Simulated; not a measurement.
Take InP in the zinc blende structure (space group F-43m, No. 216; a = 5.907 Å) as the base. Axes: x, y, z lie along the cube axes.

Structures relaxed with r2SCAN, no spin-orbit coupling.

Base:

Simulated powder pattern, Cu Kα1, λ = 1.54056 Å (kinematic, ideal powder, no thermal factors, no anomalous dispersion; the 14 strongest lines at most, above 2 %, up to 2θ = 90°):

```
2θ (°)  I/Imax (%)    hkl
------  ----------  -----
26.11          100  (111)
30.24           26  (200)
43.29           56  (220)
51.25           45  (311)
53.71          6.9  (222)
62.88          8.8  (400)
69.28           18  (331)
71.35          8.4  (420)
79.41           18  (422)
85.31           14  (511)
```

Now apply this change: biaxial strain −1.50 %, plane normal [001], relaxed out of plane (Cartesian); in-plane vectors clamped, the third vector and the atoms free.

After the change (indices in the order x, z, y, so that the second index is the one along the plane normal):

Simulated powder pattern, Cu Kα1, λ = 1.54056 Å (kinematic, ideal powder, no thermal factors, no anomalous dispersion; the 14 strongest lines at most, above 2 %, up to 2θ = 90°):

```json
[
 {"2θ (°)": "26.24", "I/Imax (%)": "100", "hkl": "(111)"},
 {"2θ (°)": "29.74", "I/Imax (%)": "9.0", "hkl": "(020)"},
 {"2θ (°)": "30.71", "I/Imax (%)": "17", "hkl": "(200)"},
 {"2θ (°)": "43.28", "I/Imax (%)": "38", "hkl": "(220)"},
 {"2θ (°)": "43.98", "I/Imax (%)": "18", "hkl": "(202)"},
 {"2θ (°)": "50.69", "I/Imax (%)": "16", "hkl": "(131)"},
 {"2θ (°)": "51.94", "I/Imax (%)": "29", "hkl": "(311)"},
 {"2θ (°)": "54.00", "I/Imax (%)": "6.8", "hkl": "(222)"},
 {"2θ (°)": "63.95", "I/Imax (%)": "5.7", "hkl": "(400)"},
 {"2θ (°)": "69.33", "I/Imax (%)": "12", "hkl": "(331)"},
 {"2θ (°)": "70.36", "I/Imax (%)": "5.7", "hkl": "(313)"},
 {"2θ (°)": "78.90", "I/Imax (%)": "6.2", "hkl": "(242)"},
 {"2θ (°)": "80.38", "I/Imax (%)": "12", "hkl": "(422)"},
 {"2θ (°)": "86.81", "I/Imax (%)": "6.6", "hkl": "(511)"}
]
```

The indices refer to the base's conventional cell, with the stretched z axis taken second: the line at 29.74° comes from the planes parallel to the strained plane. One index is shown for lines that coincide. The space group is now I-4m2 (No. 119).

Whether these cells are dynamically stable was not tested.
